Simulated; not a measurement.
# Li2S, response to strain

Start from Li₂S in the anti-fluorite structure (space group Fm-3m, No. 225; a = 5.655 Å). Axes: x, y, z lie along the cube axes.

Strains are applied to the cell and any free atomic positions relax; under biaxial strain the out-of-plane vector relaxes too.

Method: PBEsol/PAW, scalar-relativistic without spin-orbit coupling.

```csv
"biaxial strain, plane normal [001], relaxed out of plane (%)",band gap (eV)
0,3.20
0.5,3.17
1,3.14
1.5,?
2,3.09
2.5,3.07
3,3.04
```

Question: Fit E_g = E₀ + Dε (ε in %) to the rows shown and predict the withheld row.

Answer: Least squares on the printed values gives E₀ = 3.20 eV, D = -52.1 meV per % of strain (largest residual 0.00 eV); this predicts 3.12 eV, and the run gives 3.12 eV, in agreement.

No phonon test of stability was made.
